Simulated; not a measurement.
Results of PBE (PAW) for L1₀ (CuAu-type) CuAu.

Numerical settings: plane-wave cutoff 520 eV, 24×24×18 k mesh (along the axes of the cell as run), Fermi–Dirac smearing of a width set by the program, no spin polarisation, scalar-relativistic PAW data made under PBE.

Computed at the level's own relaxed cell.

Elastic tensor (GPa, Voigt notation, ions relaxed):

```
  162.4   127.6   133.8     0.0     0.0     0.0
  127.6   162.4   133.8     0.0     0.0     0.0
  133.8   133.8   149.6     0.0     0.0     0.0
    0.0     0.0     0.0    58.9     0.0     0.0
    0.0     0.0     0.0     0.0    58.9     0.0
    0.0     0.0     0.0     0.0     0.0    35.4
```

Q: Work out the Voigt, Reuss and Hill averages of the bulk and shear moduli, Young's modulus and Poisson's ratio from the printed constants.

A: K_V = [C11 + C22 + C33 + 2(C12 + C13 + C23)]/9 = [474.4 + 2 × 395.2]/9 = 140.5 GPa. G_V = [474.4 − 395.2 + 3 × 153.2]/15 = 35.9 GPa. From the compliances S = C⁻¹, K_R = 140.4 and G_R = 21.7 GPa. Hill means: K = 140.4, G = 28.8 GPa. E = 9KG/(3K + G) = 81 GPa, ν = (3K − 2G)/(6K + 2G) = 0.40, K/G = 4.88.

Spin–orbit coupling is not included; it can shift volumes and moduli of such heavy elements.

Computed values are for the static lattice.
